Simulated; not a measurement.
Base system: HgS (space group P3_221, No. 154; a = 4.465 Å, c = 9.758 Å; made of chains). Axes: x lies along a and z along c of the hexagonal cell.

It is then changed as follows: a pure shear with ε_yz = ε_zy = 0.0099, atoms relaxed at fixed cell.

Levels (PAW): PBE (420 eV, scalar-relativistic without spin-orbit coupling); PBE+SOC (420 eV, noncollinear with spin-orbit coupling).

The geometry is relaxed with PBE.

- PBE electron mass: 1.2 mₑ along x, 1.1 mₑ along y, 0.43 mₑ along z (at Γ)
- PBE lowest conduction level above the VBM at special points: Γ 1.83 eV; Y₂ 2.37 eV; V₂ 2.37 eV; L₂ 2.47 eV
- PBE gap character: indirect, A → Γ

Problem. Predict the electron mass, lowest conduction level above the VBM at special points and gap character from PBE+SOC.

Solution. The electron mass becomes 1.3 mₑ along x, 1.2 mₑ along y, 0.44 mₑ along z (at Γ) (PBE: 1.2 mₑ along x, 1.1 mₑ along y, 0.43 mₑ along z (at Γ)); the lowest conduction level above the VBM at special points goes from Γ 1.83 eV; Y₂ 2.37 eV; V₂ 2.37 eV; L₂ 2.47 eV to Γ 1.83 eV; Y₂ 2.31 eV; V₂ 2.32 eV; L₂ 2.45 eV; the gap character changes from indirect, A → Γ to indirect, k = (0.111, 0, -1/4) in the run's primitive reciprocal basis → Γ.

Single points use the geometry relaxed with PBE. Differences between runs with and without spin-orbit coupling are approximate. With Hg present, leaving out spin-orbit coupling can change the band edges. The cells carry an imposed strain or load. Effective masses come from finite differences of ±0.01 Å⁻¹. Stability against distortions was not tested. No dispersion term is included, though the crystal is made of layers, chains or molecules, so its spacings can come out too wide. k-point labels follow each cell's own Brillouin zone.
